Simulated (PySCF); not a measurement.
PySCF 2.14.0, WB97X/def2-tzvp, df: B(F)(Cl)2(NH3) (FB(Cl)Cl.N), 8 atoms. The geometry is a generated start, not checked to be a minimum at this level.

```
Quantity                       Value
-------------------  ---------------
task                          energy
method                         wb97x
basis                      def2-tzvp
two-electron scheme  density fitting
mol.max_memory               3000 MB
mf.max_cycle                     100
mf.conv_tol          1e-09 (default)
mf.grids.level           3 (default)
basis functions                  185
grid points                   109400
```

```xyz
8

B     -0.0016     0.5129     0.6227
F      1.2795     0.7890     0.9664
Cl    -0.9116    -0.4074     1.9048
Cl    -0.8871     1.9533    -0.0692
N      0.1147    -0.5556    -0.6638
H     -0.5599    -0.2798    -1.3788
H     -0.0954    -1.4996    -0.3385
H      1.0614    -0.5128    -1.0435
```

With the defaults (mf.diis = true, mf.level_shift = 0, mf.init_guess = minao, mf.damp = 0, mf.diis_start_cycle = 1, mf.diis_space = 8, mf.DIIS = CDIIS, newton = off) it converges in 13 Fock builds. One run each on 2 threads, 1 BLAS thread, with these changes:
- newton = Hessian by the SCF's own integrals
- mf.diis = false
- mf.level_shift = 0.3 Hartree
- mf.init_guess = sap
- mf.init_guess = huckel
- mf.diis_space = 5
- mf.level_shift = 0.1 Hartree
- mf.DIIS = EDIIS
- mf.damp = 0.7, mf.diis_start_cycle = 8

Problem. Which of these changes keep the SCF from converging, or lead it to another solution?

Solution. No convergence: mf.diis = false (the run ends without SCF convergence in 100 cycles). The rest reach the solution of the defaults.

| setting | Fock builds | end |
|---|---|---|
| the defaults | 13 | same solution |
| mf.diis_space = 5 | 13 | same solution |
| mf.level_shift = 0.1 Hartree | 13 | same solution |
| mf.init_guess = huckel | 13 | same solution |
| mf.level_shift = 0.3 Hartree | 15 | same solution |
| mf.init_guess = sap | 15 | same solution |
| mf.damp = 0.7, mf.diis_start_cycle = 8 | 16 | same solution |
| newton = Hessian by the SCF's own integrals | 26 | same solution |
| mf.DIIS = EDIIS | 64 | same solution |
| mf.diis = false | 101 | no convergence |

Under newton the count holds the products with the orbital Hessian.
